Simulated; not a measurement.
A bare Al wire along [110], 9 atoms a period, relaxed period 2.681 Å, atoms relaxed at each strain.

```tsv
strain	energy (meV a period)	axial force (nN)
-0.015	+19.3	-1.67
+0.015	+17.9	+1.44
```

The numbers are results of PBE (plane waves to 420 eV, PAW), not measurements. Mesh 1×1×22. No spin polarisation. Isolated but for its images some 11 Å away. An idealised model, cut from the bulk lattice. It keeps the symmetry and period of its start, so it need not be a minimum against all distortions. Buckling under compression is shut out by symmetry and the short period. Energies are free energies at a Fermi–Dirac width of 0.05 eV, from the unstrained cell.

Largest distance between nuclei across the axis 8.2 Å.

Problem. Work out the axial stiffness dF/dε in two ways, and what it means for a modulus.

Solution. From the forces: (+1.44 − (-1.67))/0.030 = 104 nN. From the energies: (E₊ + E₋)/(ε² c) = 0.0372 eV/(0.015² × 2.681 Å) = 61.7 eV/Å = 99 nN. The two agree to within 5 %. A modulus needs an area, which is a convention at this size: a disc as wide as the nuclei (8.2 Å) gives 197 GPa, one 2.5 Å wider 116 GPa.
